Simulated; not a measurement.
Take HfO₂ (space group P4_2/nmc, No. 137; a = 3.5675 Å, c = 5.1667 Å) as the base. Axes: x, y, z lie along a, b, c of the conventional cell.

Calculations: PBEsol, PAW, 420 eV (no spin-orbit coupling), earlier PAW set.

Base values:

| Property | Result |
|---|---|
| Pressure | 0.00 GPa |
| Electron mass | 0.79, 0.80, 0.94 mₑ (at Γ) |

Modification: the cell is stretched by 5.25 % along x with no lateral relaxation, atoms relaxed at fixed cell.

Q: Predict the new largest internal atomic displacement.

A: The largest internal atomic displacement comes out as 0.043 Å.

Q: Predict the new pressure.

A: The pressure (mean of the normal stresses, compression positive) goes from zero to -10.33 GPa.

Q: Estimate the effect on the electron mass.

A: The electron mass (principal values) changes from 0.79, 0.80, 0.94 mₑ (at Γ) to 0.57, 0.58, 1.9 mₑ (at Γ).

With Hf present, leaving out spin-orbit coupling can change the band edges. The levels and masses belong to the bands next to the band gap. The cells carry an imposed strain or load. Masses are band curvatures over ±0.01 Å⁻¹ around the edge. Whether these cells are dynamically stable was not tested. This is not the structure that HfO2 has at room temperature and ambient pressure.
